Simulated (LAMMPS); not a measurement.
One boundary with several potentials: a symmetric tilt boundary about [001] in Al (fcc), boundary plane (610) of one grain on (6-10) of the other, Σ37.

Models:
- EAM-type AlCu.eam.alloy: classical force field (static), pair style eam/alloy, file AlCu.eam.alloy (LAMMPS); Cai and Ye, Phys Rev B, 54, 8398-8410 (1996)
- EAM-type AlFe_mm.eam.fs: classical force field (static), pair style eam/fs, file AlFe_mm.eam.fs (LAMMPS); Mendelev, Srolovitz, Ackland and Han, J Mater Res 20, 208-218 (2005)
- EAM-type Al_jnp.eam: classical force field (static), pair style eam, file Al_jnp.eam (LAMMPS); Jacobsen, Norskov and Puska, Phys Rev B, 35, 7423 (1987)
- EAM-type Al_mm.eam.fs: classical force field (static), pair style eam/fs, file Al_mm.eam.fs (LAMMPS)
- EAM-type NiAlH_jea.eam.alloy: classical force field (static), pair style eam/alloy, file NiAlH_jea.eam.alloy (LAMMPS); Moody and Baskes, Modell Sim Mater Sci Eng, 3, 289-307 (1995)

```tsv
potential	energy	excess volume	lattice constant
EAM-type AlCu.eam.alloy	0.407 J/m²	0.24 Å	4.050 Å
EAM-type AlFe_mm.eam.fs	0.482 J/m²	0.44 Å	4.033 Å
EAM-type Al_jnp.eam	0.565 J/m²	0.21 Å	3.988 Å
EAM-type Al_mm.eam.fs	0.498 J/m²	0.38 Å	4.045 Å
EAM-type NiAlH_jea.eam.alloy	0.241 J/m²	0.52 Å	4.050 Å
```

Caution: the potential EAM-type AlFe_mm.eam.fs is made for dilute Fe in Al.

Caution: the potential EAM-type NiAlH_jea.eam.alloy is made for Ni, Ni3Al and hydrogen in them.

Caution (row EAM-type NiAlH_jea.eam.alloy): the lowest energy was reached by under three starts, so a lower structure may have been missed.
